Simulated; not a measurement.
## Energy of BN (space group No. 180) less that of hexagonal BN, by level of theory

The No. 180 structure is hypothetical: a generated cinnabar-type cell of BN, relaxed at each level. No measured value is used here.

| level (code) | value (meV/atom) |
|---|---|
| PBE | 1011 |
| PBEsol | 877 |
| PBE-D3(BJ) | 922 |

Each level is taken at its own relaxed cell. The program's density-functional and Hartree–Fock values are scalar-relativistic unless marked +SOC, with PAW data made under PBE.

The program is a first-principles code.
